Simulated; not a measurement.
We consider NiAs-type CoSb, described by PBE (plane waves, PAW).

Settings: plane-wave cutoff 520 eV, 18×18×12 k mesh (along the axes of the cell as run), Fermi–Dirac smearing 0.05 eV, no spin polarisation, scalar-relativistic PAW data made under PBE.

Cell (relaxed at this level):

Space group P6₃/mmc (No. 194); a = b = 3.881 Å, c = 5.194 Å, α = β = 90.00°, γ = 120.00°

| atom | site | symmetry | x | y | z |
|---|---|---|---|---|---|
| Co | 2a | -3m. | 0.0000 | 0.0000 | 0.0000 |
| Sb | 2c | -6m2 | 0.3333 | 0.6667 | 0.2500 |

Give the computed bulk modulus B0 and pressure derivative B′ of the bulk modulus.


- bulk modulus B0: 133 GPa
- pressure derivative B′ of the bulk modulus: 4.9

The run finds no gap.

Note: the bulk modulus comes from volumes at which shape and atoms were relaxed.

Spin–orbit coupling is not included.

Cost on a shared machine: roughly 14 core-minutes.
